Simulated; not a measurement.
Results of LDA (PAW) for spinel HgCr2O4.

Settings: plane-wave cutoff 520 eV, 8×8×8 k mesh, Fermi–Dirac smearing 0.01 eV, spin-polarised with parallel moments, scalar-relativistic PAW data made under PBE.

Cell (relaxed at this level):

```yaml
crystal:
  lattice:
    - [0.00000, 4.27550, 4.27550]
    - [4.27550, 0.00000, 4.27550]
    - [4.27550, 4.27550, 0.00000]
  atoms:
    - { symbol: Cr, position: [0.62500, 0.12500, 0.62500], spin: 3.0 }
    - { symbol: Cr, position: [0.12500, 0.62500, 0.62500], spin: 3.0 }
    - { symbol: Cr, position: [0.62500, 0.62500, 0.12500], spin: 3.0 }
    - { symbol: Cr, position: [0.62500, 0.62500, 0.62500], spin: 3.0 }
    - { symbol: Hg, position: [0.00000, 0.00000, 0.00000] }
    - { symbol: Hg, position: [0.25000, 0.25000, 0.25000] }
    - { symbol: O, position: [0.39646, 0.81061, 0.39646] }
    - { symbol: O, position: [0.43939, 0.85354, 0.85354] }
    - { symbol: O, position: [0.39646, 0.39646, 0.81061] }
    - { symbol: O, position: [0.85354, 0.43939, 0.85354] }
    - { symbol: O, position: [0.39646, 0.39646, 0.39646] }
    - { symbol: O, position: [0.85354, 0.85354, 0.85354] }
    - { symbol: O, position: [0.81061, 0.39646, 0.39646] }
    - { symbol: O, position: [0.85354, 0.85354, 0.43939] }
```

Q: What does this level give for the bulk modulus and pressure derivative B′ of the bulk modulus?

A: 
- bulk modulus: 196 GPa
- pressure derivative B′ of the bulk modulus: 4.7

Note: the magnetic order was assumed, not searched for or taken from measurement; functionals without U or exact exchange can leave correlated insulators metallic, so the missing gap need not be real.

Spins in the cell block are starting values.

Spin–orbit coupling is not included; it can open a gap where bands touch, and shift volumes and moduli.

Computed values are for the static lattice.

It cost roughly 40 core-minutes of CPU time.

The program is a first-principles code.
